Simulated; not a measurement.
Input:

```
CELL_PARAMETERS angstrom
      3.64188     0.00000     0.00000
      0.00000     3.64188     0.00000
      0.00000     0.00000    30.45118
ATOMIC_POSITIONS crystal
  Cl 0.25000 0.75000 0.24464
  Li 0.75000 0.25000 0.25090
  Cl 0.75000 0.25000 0.33110
  Li 0.25000 0.75000 0.32871
  Cl 0.25000 0.75000 0.41533
  Li 0.75000 0.25000 0.41598
  Cl 0.75000 0.25000 0.50000
  Li 0.25000 0.75000 0.50000
  Cl 0.25000 0.75000 0.58467
  Li 0.75000 0.25000 0.58402
  Cl 0.75000 0.25000 0.66890
  Li 0.25000 0.75000 0.67129
  Cl 0.25000 0.75000 0.75536
  Li 0.75000 0.25000 0.74910
```

No spin polarisation.

Calculations: PBE (PAW; 420 eV plane waves; scalar-relativistic without spin-orbit coupling). Γ-centred 9×9×1 mesh, Fermi–Dirac width 0.05 eV. The cell is a slab with vacuum along z.

Question: Predict the band gap.

Answer: 5.89 eV.

Question: Predict the gap character.

Answer: Indirect, X → Γ.

Question: What is the computed layer's space group (with vacuum)?

Answer: P4/mmm (No. 123).

Question: What smallest direct gap does the calculation give?

Answer: 5.92 eV.

No phonon test of stability was made. The cell was made from LiCl in the rock salt structure (space group Fm-3m, No. 225) by this change: a free-standing slab of 7 layers (14 atoms, 2 a layer) is cut normal to the z axis, with 15 Å of vacuum and the in-plane cell held at bulk.
